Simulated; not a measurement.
Consider GaSb in the zinc blende structure (space group F-43m, No. 216; a = 6.111 Å). Axes: x, y, z lie along the cube axes.

Structures relaxed with Kohn–Sham DFT with the PBEsol functional, run with PAW and 420 eV plane waves, no SOC.

Base:

Simulated powder pattern, Cu Kα1, λ = 1.54056 Å (kinematic, ideal powder, no thermal factors, no anomalous dispersion; the 10 strongest lines at most, above 2 %, up to 2θ = 90°):

```tsv
2θ (°)	I/Imax (%)	hkl
25.22	100	(111)
29.20	5.8	(200)
41.77	73	(220)
49.42	47	(311)
60.55	12	(400)
66.65	19	(331)
68.62	2.0	(420)
76.26	24	(422)
81.83	14	(333)
```

Modification: biaxial strain −2.50 %, plane normal [001], relaxed out of plane (Cartesian); in-plane vectors clamped, the third vector and the atoms free.

Problem. Where do the lines fall after the change?

Solution. 
Simulated powder pattern, Cu Kα1, λ = 1.54056 Å (kinematic, ideal powder, no thermal factors, no anomalous dispersion; the 10 strongest lines at most, above 2 %, up to 2θ = 90°):

```tsv
2θ (°)	I/Imax (%)	hkl
25.48	100	(111)
41.86	50	(220)
42.89	23	(202)
48.73	17	(131)
50.55	30	(311)
62.27	7.5	(400)
66.91	13	(331)
75.74	8.3	(242)
77.88	15	(422)
84.22	6.7	(511)
```

The indices refer to the base's conventional cell, with the cube axes relabelled for the strained pattern: there the second index belongs to the plane normal, the first and third to the in-plane axes; one index is shown for lines that coincide. The space group is now I-4m2 (No. 119).

No phonon test of stability was made. All final runs are without spin polarisation.
